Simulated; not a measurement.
Starting geometry of a relaxation of a model of amorphous indium oxide (In$_{40}$O$_{60}$), as a machine-learned potential (CHGNet) left it. It is a model cell: composition and starting density were chosen by hand, and all elements were melted together.

```yaml
crystal:
  lattice:
    - [11.42361, 0.00000, 0.00000]
    - [0.00000, 11.42361, 0.00000]
    - [0.00000, 0.00000, 11.42361]
  atoms:
    - { symbol: In, position: [0.06043, 0.98932, 0.34846] }
    - { symbol: In, position: [0.39320, 0.00282, 0.89101] }
    - { symbol: In, position: [0.36841, 0.77092, 0.19988] }
    - { symbol: In, position: [0.67631, 0.92737, 0.80750] }
    - { symbol: In, position: [0.04991, 0.43298, 0.93600] }
    - { symbol: In, position: [0.98594, 0.53745, 0.42119] }
    - { symbol: In, position: [0.81992, 0.83348, 0.36699] }
    - { symbol: In, position: [0.90864, 0.71729, 0.90757] }
    - { symbol: In, position: [0.50535, 0.64996, 0.71031] }
    - { symbol: In, position: [0.21026, 0.47799, 0.69558] }
    - { symbol: In, position: [0.02586, 0.27720, 0.21712] }
    - { symbol: In, position: [0.53148, 0.81893, 0.49521] }
    - { symbol: In, position: [0.25430, 0.70094, 0.89209] }
    - { symbol: In, position: [0.22883, 0.19654, 0.74963] }
    - { symbol: In, position: [0.11728, 0.96308, 0.88577] }
    - { symbol: In, position: [0.26850, 0.89559, 0.60343] }
    - { symbol: In, position: [0.63944, 0.81917, 0.10311] }
    - { symbol: In, position: [0.75983, 0.28696, 0.02170] }
    - { symbol: In, position: [0.77946, 0.65249, 0.61593] }
    - { symbol: In, position: [0.48686, 0.37225, 0.55825] }
    - { symbol: In, position: [0.04501, 0.75395, 0.61079] }
    - { symbol: In, position: [0.31279, 0.26981, 0.01489] }
    - { symbol: In, position: [0.89683, 0.95680, 0.07870] }
    - { symbol: In, position: [0.24489, 0.50549, 0.18838] }
    - { symbol: In, position: [0.33686, 0.03433, 0.29005] }
    - { symbol: In, position: [0.77413, 0.11693, 0.28855] }
    - { symbol: In, position: [0.58341, 0.23151, 0.80160] }
    - { symbol: In, position: [0.84080, 0.53556, 0.17021] }
    - { symbol: In, position: [0.48264, 0.32185, 0.26415] }
    - { symbol: In, position: [0.90565, 0.14195, 0.79416] }
    - { symbol: In, position: [0.55405, 0.08246, 0.09631] }
    - { symbol: In, position: [0.09465, 0.74878, 0.17555] }
    - { symbol: In, position: [0.53044, 0.53186, 0.01038] }
    - { symbol: In, position: [0.78460, 0.34513, 0.51347] }
    - { symbol: In, position: [0.21968, 0.29127, 0.43444] }
    - { symbol: In, position: [0.76550, 0.05950, 0.56382] }
    - { symbol: In, position: [0.77072, 0.44010, 0.78004] }
    - { symbol: In, position: [0.62742, 0.58455, 0.33467] }
    - { symbol: In, position: [0.45841, 0.10428, 0.57738] }
    - { symbol: In, position: [0.31493, 0.61192, 0.45491] }
    - { symbol: O, position: [0.02968, 0.82188, 0.00283] }
    - { symbol: O, position: [0.65491, 0.50851, 0.15733] }
    - { symbol: O, position: [0.96160, 0.86544, 0.23810] }
    - { symbol: O, position: [0.33930, 0.02919, 0.70915] }
    - { symbol: O, position: [0.90923, 0.72509, 0.72881] }
    - { symbol: O, position: [0.64849, 0.22552, 0.17357] }
    - { symbol: O, position: [0.40897, 0.23108, 0.44423] }
    - { symbol: O, position: [0.08396, 0.08340, 0.74364] }
    - { symbol: O, position: [0.27651, 0.87501, 0.94747] }
    - { symbol: O, position: [0.94948, 0.11183, 0.21295] }
    - { symbol: O, position: [0.64505, 0.35344, 0.65889] }
    - { symbol: O, position: [0.91389, 0.55783, 0.99023] }
    - { symbol: O, position: [0.38277, 0.51465, 0.61428] }
    - { symbol: O, position: [0.41416, 0.60049, 0.86392] }
    - { symbol: O, position: [0.81056, 0.48089, 0.37302] }
    - { symbol: O, position: [0.72305, 0.98560, 0.15952] }
    - { symbol: O, position: [0.00325, 0.59557, 0.24009] }
    - { symbol: O, position: [0.56551, 0.41780, 0.39463] }
    - { symbol: O, position: [0.18083, 0.13289, 0.34048] }
    - { symbol: O, position: [0.46768, 0.69796, 0.34934] }
    - { symbol: O, position: [0.13367, 0.58900, 0.54438] }
    - { symbol: O, position: [0.39470, 0.18000, 0.18038] }
    - { symbol: O, position: [0.67696, 0.91976, 0.45251] }
    - { symbol: O, position: [0.23416, 0.66295, 0.29735] }
    - { symbol: O, position: [0.73318, 0.72303, 0.24497] }
    - { symbol: O, position: [0.16464, 0.81655, 0.74454] }
    - { symbol: O, position: [0.50076, 0.70319, 0.08463] }
    - { symbol: O, position: [0.37454, 0.74338, 0.58006] }
    - { symbol: O, position: [0.70354, 0.19426, 0.43567] }
    - { symbol: O, position: [0.60546, 0.07754, 0.68305] }
    - { symbol: O, position: [0.39749, 0.96732, 0.46617] }
    - { symbol: O, position: [0.23410, 0.65905, 0.07687] }
    - { symbol: O, position: [0.68099, 0.60205, 0.76971] }
    - { symbol: O, position: [0.11782, 0.88541, 0.49935] }
    - { symbol: O, position: [0.90618, 0.70905, 0.48197] }
    - { symbol: O, position: [0.88518, 0.35550, 0.13093] }
    - { symbol: O, position: [0.56968, 0.82280, 0.69432] }
    - { symbol: O, position: [0.40153, 0.41766, 0.10300] }
    - { symbol: O, position: [0.47368, 0.17429, 0.94706] }
    - { symbol: O, position: [0.12749, 0.57487, 0.82894] }
    - { symbol: O, position: [0.05907, 0.36611, 0.37205] }
    - { symbol: O, position: [0.18704, 0.31779, 0.61181] }
    - { symbol: O, position: [0.42269, 0.25438, 0.69553] }
    - { symbol: O, position: [0.88464, 0.00563, 0.41752] }
    - { symbol: O, position: [0.24629, 0.11634, 0.93172] }
    - { symbol: O, position: [0.82791, 0.97805, 0.72137] }
    - { symbol: O, position: [0.77449, 0.83563, 0.96709] }
    - { symbol: O, position: [0.31258, 0.43429, 0.34835] }
    - { symbol: O, position: [0.47225, 0.93838, 0.19548] }
    - { symbol: O, position: [0.62592, 0.65013, 0.51700] }
    - { symbol: O, position: [0.97243, 0.06207, 0.95430] }
    - { symbol: O, position: [0.90228, 0.33476, 0.86911] }
    - { symbol: O, position: [0.86048, 0.21096, 0.62447] }
    - { symbol: O, position: [0.21573, 0.90003, 0.23668] }
    - { symbol: O, position: [0.21384, 0.35321, 0.86054] }
    - { symbol: O, position: [0.14743, 0.36661, 0.09740] }
    - { symbol: O, position: [0.55854, 0.94330, 0.95503] }
    - { symbol: O, position: [0.63826, 0.39387, 0.91880] }
    - { symbol: O, position: [0.73022, 0.15514, 0.89586] }
    - { symbol: O, position: [0.86472, 0.48144, 0.61740] }
```

Computed with PBE, scalar-relativistic without spin-orbit coupling (plane waves to 420 eV, PAW). Sampling: the zone centre alone; Fermi-Dirac width 0.02 eV; no spin polarisation. The cell may change its volume and shape.

Bonds are counted up to In-In 3.12 Å, In-O 2.60 Å, O-O 1.58 Å. Two cations that share two anions don't count as bonded, nor two that share one unless they lie closer than In-In 3.04 Å.

Task: What does the relaxation do?

Result: The energy falls by 21 meV/atom in 18 steps, and the largest force component goes from 0.36 to 0.014 eV/Å. The run converged. The volume changes by -4.8 %, to 1418.8 Å³ (the energy change holds a step of up to some meV/atom where a fresh plane-wave basis is taken at the new cell). Stress components of up to 0.1 GPa stay. Mean coordination at one set of cut-offs (metal atoms count anions alone where O, N, F or Cl are present): In 5.35 to 5.50, O 3.57 to 3.67.

Task: How do the atoms move (Å, apart from the cell's own change and a common shift)?

Result: 
```csv
atom,dx,dy,dz
O77,0.43,-0.13,-0.16
In18,-0.19,0.28,0.26
O63,-0.31,0.05,-0.29
O81,-0.30,-0.12,0.25
In8,0.36,-0.12,-0.11
In4,0.31,-0.22,-0.12
O86,0.32,0.13,0.17
In36,0.29,0.18,0.16
O99,0.13,0.19,0.24
O45,-0.21,0.22,-0.04
In5,-0.12,-0.17,0.22
O42,0.06,-0.22,-0.17
In16,-0.14,0.21,0.09
O57,0.19,-0.17,-0.03
O80,-0.18,0.10,0.15
O76,0.19,0.01,-0.15
In12,-0.12,-0.04,-0.21
O93,0.21,0.10,0.02
O97,0.21,0.02,-0.10
In19,-0.16,0.16,0.04
In7,-0.18,-0.03,-0.14
O84,-0.12,-0.17,0.08
O96,0.05,-0.12,0.18
In30,0.13,0.13,0.12
In24,-0.21,-0.01,0.07
O89,-0.02,-0.11,-0.19
In39,0.17,-0.11,-0.05
In23,-0.07,-0.10,-0.17
O87,0.17,-0.12,-0.01
O48,0.20,0.02,-0.05
O65,-0.01,-0.16,-0.12
O88,-0.18,-0.06,0.06
In21,-0.11,0.15,-0.07
In11,0.03,-0.12,0.15
O70,0.19,-0.05,0.01
O91,0.11,0.05,0.15
O49,0.18,-0.06,-0.05
O67,0.04,-0.01,-0.19
O92,0.12,0.04,-0.14
O41,0.16,-0.07,-0.07
In3,-0.08,0.00,-0.17
O100,0.00,0.12,-0.14
O90,-0.14,-0.12,-0.01
O44,0.17,-0.04,0.01
In15,0.15,0.06,0.06
O69,0.05,0.10,0.13
In26,-0.11,-0.10,0.09
O71,-0.14,0.08,-0.02
O50,-0.06,0.03,0.15
O98,-0.14,-0.02,-0.08
In34,0.14,0.04,-0.07
O54,-0.10,-0.05,-0.12
In6,-0.07,0.00,0.15
O59,-0.13,0.09,-0.01
O94,-0.05,0.11,-0.10
O58,-0.15,0.03,-0.03
In38,-0.06,-0.13,-0.06
O46,-0.08,-0.05,0.12
In29,-0.13,-0.03,0.07
O82,-0.04,0.07,0.11
In33,-0.11,-0.02,-0.08
O55,-0.04,0.05,-0.12
O68,-0.01,0.12,0.06
O73,-0.06,-0.04,0.12
O60,-0.09,-0.02,-0.10
In2,0.12,-0.03,0.04
In31,0.12,0.02,-0.06
O61,-0.07,0.09,0.07
In10,-0.06,0.06,0.10
O75,-0.10,0.06,-0.06
In14,0.09,0.04,0.08
O64,-0.06,0.10,0.04
In17,-0.04,-0.06,-0.10
O43,-0.10,-0.01,-0.06
In27,0.12,0.00,0.02
O66,-0.11,0.02,0.02
In35,-0.08,-0.02,0.08
In9,-0.02,-0.02,-0.11
O52,-0.11,0.00,-0.01
In13,-0.10,0.02,-0.03
In1,-0.08,0.00,-0.07
In40,-0.04,0.09,0.04
O83,0.07,-0.06,0.04
O53,-0.09,0.02,-0.03
O85,0.03,0.02,0.09
O95,-0.01,0.05,0.07
O72,0.07,-0.05,-0.02
In25,-0.05,-0.02,-0.07
In20,-0.02,-0.07,0.03
O51,0.06,0.03,-0.04
In22,0.03,0.01,0.07
O56,0.01,-0.06,0.05
O74,-0.02,0.06,-0.03
In28,0.06,0.02,0.02
In37,0.00,-0.04,-0.05
O62,0.01,-0.04,0.04
In32,-0.03,-0.04,0.04
O47,0.03,-0.03,0.04
O79,0.03,-0.01,-0.02
O78,-0.02,0.01,0.03
```
